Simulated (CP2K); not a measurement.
Band structure of a (001) slab of Al2Au (cut from a parent of space group no. 225; 6 atoms in the cell).

```xyz
6
Lattice="4.2222 0.0000 0.0000 -4.2222 4.2222 0.0000 0.0000 0.0000 20.5035" Properties=species:S:1:pos:R:3 pbc="T T T"
Al     2.1111     0.0000    11.0024
Al     0.0000     2.1111    11.0024
Al     0.0000     2.1111     8.0000
Al     2.1111     0.0000     8.0000
Au     0.0000     0.0000    12.5035
Au     2.1111     2.1111     9.5012
```

Method: PBE, GPW, DZVP-MOLOPT-SR-GTH basis, GTH-PBE potentials (GTH_POTENTIALS) (CP2K).

Settings: CUTOFF = 500 Ry; REL_CUTOFF = 60 Ry; SMEAR/METHOD = FERMI_DIRAC; ELECTRONIC_TEMPERATURE = 1160.45 K; KPOINTS/SCHEME = MONKHORST-PACK 10 10 1; GAMMA_CENTERED = T; XC_FUNCTIONAL = PBE; Al/BASIS_SET = DZVP-MOLOPT-SR-GTH-q3; Al/POTENTIAL = GTH-PBE-q3; Au/BASIS_SET = DZVP-MOLOPT-SR-GTH-q11; Au/POTENTIAL = GTH-PBE-q11; METHOD = GPW; EPS_DEFAULT = 1e-10; EXTRAPOLATION = USE_GUESS.

The starting cell comes from a database of computed structures (which also holds hypothetical and non-ambient phases and stackings), without a prior relaxation at this level. The slab is cut from that crystal, and its faces are unrelaxed. Its lattice was rescaled in the plane by a random factor within 2.5 % of one. Spin-orbit coupling is off. The two faces of this cut differ, and no dipole correction was used. Values carry the incompleteness of an atom-centred basis.

Levels in eV from the Fermi level, bands 14 to 19:
```
point     14     15     16     17     18    19
-----  -----  -----  -----  -----  -----  ----
M      -3.96  -2.35  -1.77  -1.60  -1.60  0.02
Γ      -1.16  -1.16  -0.45   1.10   1.73  1.73
X      -3.92  -1.59  -1.04   0.27   1.54  1.85
```

Bands cross the Fermi level along this path, so the cell is metallic at this level.

Higher empty bands are left out: an atom-centred basis made for the valence describes them poorly.
